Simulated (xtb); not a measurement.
xtb 6.7.1, GFN2-xTB: W(F)4(NMe2)2 (C[N](C)[W]([F])([F])([F])([F])[N](C)C), 23 atoms. The geometry is a generated start, not checked to be a minimum at this level.

```json
{
  "method": "GFN2-xTB",
  "--acc": "1 (default)",
  "--etemp (K)": "300 (default)",
  "detailed input (--input)": "none: ANC optimiser, Lindh (1995) Hessian, microcycle=20, maxdispl=1.0, hlow=0.01 (default)",
  "basis_functions": "62",
  "valence_electrons": "72"
}
```

```xyz
23

W     -1.0382    -0.1912    -0.3370
F     -2.3754     0.7225    -1.3070
F     -1.7945     0.5868     1.2249
F     -0.5184    -1.0254    -1.9628
F     -2.3353    -1.5501    -0.1874
N      0.1821     1.2979    -0.6320
C     -0.3609     2.6553    -0.5644
C      1.3229     1.2440    -1.5437
H      0.4027     3.3697    -0.2229
H     -0.7158     2.9845    -1.5553
H     -1.2046     2.6727     0.1407
H      1.0141     1.5046    -2.5703
H      2.1131     1.9465    -1.2399
H      1.7307     0.2236    -1.5363
N      0.2026    -1.2463     0.7309
C      0.1782    -2.6998     0.5668
C      0.5976    -0.8874     2.0927
H      1.1567    -3.1424     0.8039
H     -0.5719    -3.1557     1.2351
H     -0.0774    -2.9411    -0.4756
H     -0.1262    -1.2842     2.8249
H      1.5896    -1.2924     2.3426
H      0.6284     0.2078     2.1721
```

Charge 0 and multiplicity 1 are set for this test and not shown to be the ground state.

The structure is relaxed from this start with --opt LEVEL for the levels crude, sloppy, loose, lax, normal, tight, vtight, extreme, once each. Up to the end of the extreme run atoms move by at most 0.11 Å along an axis.

**Question.** What is the loosest level that ends within 1 meV of the extreme run, and how many cycles does it take?

**Answer.** normal: 7 cycles against 22, ending 0.40 meV above.

| level | cycles | energy above the extreme run (meV) | gradient norm (eV/Å) |
|---|---|---|---|
| crude | 1 | 1.6 | 0.079 |
| sloppy | 1 | 1.6 | 0.079 |
| loose | 1 | 1.6 | 0.079 |
| lax | 1 | 1.6 | 0.079 |
| normal | 7 | 0.40 | 0.027 |
| tight | 13 | 0.052 | 0.0081 |
| vtight | 22 | under 0.01 | 0.0016 |
| extreme | 22 | — | 0.0016 |
